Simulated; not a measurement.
**Response to strain and stress in C**

The parent structure is C in the graphite type structure (space group P6_3/mmc, No. 194).

```yaml
crystal:
  lattice:
    - [2.46500, 0.00000, 0.00000]
    - [-1.23250, 2.13475, 0.00000]
    - [0.00000, 0.00000, 6.73046]
  atoms:
    - { symbol: C, position: [0.00000, 0.00000, 0.25000] }
    - { symbol: C, position: [0.00000, 0.00000, 0.75000] }
    - { symbol: C, position: [0.33333, 0.66667, 0.25000] }
    - { symbol: C, position: [0.66667, 0.33333, 0.75000] }
```

Cartesian axes are those of the cell as printed.

Atoms relax in every strained cell; under biaxial strain the out-of-plane vector relaxes, under stress the whole cell.

All numbers come from PBE-D3(BJ), no SOC.

Candidates:
(a) biaxial strain +4.74 %, plane normal [001]
(b) isotropic strain +1.91 %
(c) isotropic strain −5.16 %
(d) biaxial strain +0.38 %, plane normal [001]
(e) biaxial strain +2.26 %, plane normal [001]

Before the change:

| Item | Result |
|---|---|
| Pressure | 0.0 GPa |

### Question
Order them by pressure, lowest first.

### Answer
(a) biaxial strain +4.74 %, plane normal [001] (-31.7 GPa), (e) biaxial strain +2.26 %, plane normal [001] (-17.4 GPa), (b) isotropic strain +1.91 % (-14.8 GPa), (d) biaxial strain +0.38 %, plane normal [001] (-3.2 GPa), (c) isotropic strain −5.16 % (61.0 GPa)…

Relaxations can't break the symmetry they start with, and stability was not tested. So far from ambient conditions the real material may have changed phase.
